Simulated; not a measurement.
Band offsets of BeTe less AlAs at a (110) junction, both in the zinc blende type on the lattice of BeTe, plain interfaces, from a 7/7 superlattice relaxed at PBE. Every level ran on that geometry; hybrids on coarser meshes.

Levels used, each named beside its values: PBE (plane waves to 420 eV, PAW); HSE06 (plane waves to 420 eV, PAW). Geometries and values that name no level are of the first. Spin–orbit coupling is left out; with elements this heavy it can move edges by tenths of an eV. Its k-point mesh 6×4×1, Fermi–Dirac width 0.01 eV. HSE06 ran on meshes of its own (5×4×5, 4×3×1); its edges and gaps are taken over the mesh and over extra points off it, mostly where PBE has its edges.

```tsv
level	valence offset (eV)	conduction offset (eV)	alignment
PBE	-0.01	+0.65	–
HSE06 edges, PBE line-up	…	…	–
HSE06	…	…	–
```

**Question.** Fill in the missing entries.

**Answer.** 
- HSE06 edges, PBE line-up, valence offset (eV): -0.01
- HSE06 edges, PBE line-up, conduction offset (eV): +0.69
- HSE06, valence offset (eV): +0.02
- HSE06, conduction offset (eV): +0.71

Against the last row, PBE's valence offset differs by -0.03 eV and its conduction offset by -0.06 eV (PBE less that row).
